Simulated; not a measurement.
Dopant-vacancy pairs in hcp Ru: the barrier for the dopant to change places with the neighbouring vacancy. All values below come from PBE, PAW (plane waves to 420 eV). Climbing-image NEB, static nuclei, no finite-size correction; this step alone does not carry the dopant far. The Al exchange runs between neighbouring basal planes, those of Au, Ti and Zr within one basal plane, so Al's barrier is for a different kind of hop.

| Dopant | Hop (Å) | Neighbours at the saddle | Cell | Barrier (eV) |
|---|---|---|---|---|
| Al, pair charge 0 | 2.51 | 4 Ru at 2.46, 4 Ru at 3.03 Å | 36 sites, 4×4×4 shifted along c, single points at the geometries of a band on a coarser mesh | 0.79 |
| Au, pair charge 0 | 2.54 | Ru at 2.50, 2 Ru at 2.54, Ru at 2.67, 4 Ru at 2.89 Å | 36 sites, 4×4×4 shifted along c, single points at the geometries of a band on a coarser mesh | 1.41 |
| Ti, pair charge 0 | 2.58 | Ru at 2.44, 2 Ru at 2.46, Ru at 2.59, 4 Ru at 2.91 Å | 36 sites, 4×4×4 shifted along c, single points at the geometries of a band on a coarser mesh | 1.03 |
| Zr, pair charge 0 | 2.32 | 3 Ru at 2.53, Ru at 2.61, 4 Ru at 2.95 Å | 36 sites, 4×4×4 shifted along c, single points at the geometries of a band on a coarser mesh | [?] |

Question: Some entries are withheld; supply them.

Answer: 
- Zr, pair charge 0, Barrier (eV): 0.84
